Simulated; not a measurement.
The parent structure is SrO in the rock salt structure (space group Fm-3m, No. 225; a = 5.1222 Å). Axes: x, y, z lie along the cube axes.

Calculations: PBEsol (plane waves to 420 eV, PAW, without spin-orbit coupling).

Strains are applied to the cell and any free atomic positions relax.

One change was made to it. Results:

| quantity | base | after |
|---|---|---|
| energy relative to the base (free energy F) | 0 meV/atom | +7.4 meV/atom |
| gap character | indirect, Γ → X | indirect, Γ → X |
| band gap | 3.20 eV | 3.22 eV |

Task: Name the change that was made.
(A) tensor shear ε_xy = −0.88 %
(B) isotropic strain +4.38 %
(C) isotropic strain +1.33 %
(D) strain tensor (xx, yy, zz, yz, xz, xy) = (+0.98, −0.26, −0.02, +0.16, +1.86, −0.34) %

Result: C, isotropic strain +1.33 %. For comparison, the band gap in the other runs: tensor shear ε_xy = −0.88 % gives 3.17 eV; strain tensor (xx, yy, zz, yz, xz, xy) = (+0.98, −0.26, −0.02, +0.16, +1.86, −0.34) % gives 3.14 eV; isotropic strain +4.38 % gives 3.08 eV.

No phonon test of stability was made. k-point labels follow each cell's own Brillouin zone.

The program is a code for electronic structure.
